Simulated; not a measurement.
The reference is TiO₂ in the rutile structure (space group P4_2/mnm, No. 136; a = 4.643 Å, c = 2.964 Å).

(Cell as relaxed with PBE.)

Levels (PAW): PBE (420 eV, spin-orbit coupling left out); PBEsol (420 eV, spin-orbit coupling left out).

Each level relaxes its own structure.

```csv
base,PBE,PBEsol
volume per atom,10.65 Å³,10.33 Å³
lattice parameter a,4.643 Å,4.591 Å
band gap,1.86 eV,1.87 eV
```

Perturbation: cell and atoms relaxed at a pressure of 0.7 GPa.

| quantity | PBE | PBEsol |
|---|---|---|
| shift of the gap caused by the change | 0.00 eV | 0.00 eV |
| band gap | 1.86 eV | 1.87 eV |
| volume per atom | 10.61 Å³ | 10.29 Å³ |

PBE's volume per atom lies 0.32 Å³ above PBEsol's (3.1 %); the two agree on the shift of the gap caused by the change. Neither level is exact; PBEsol is the comparison here, not a measurement.

Load acts through the strain it causes; cell and atoms are relaxed under it. No phonon test of stability was made. All final runs are without spin polarisation.
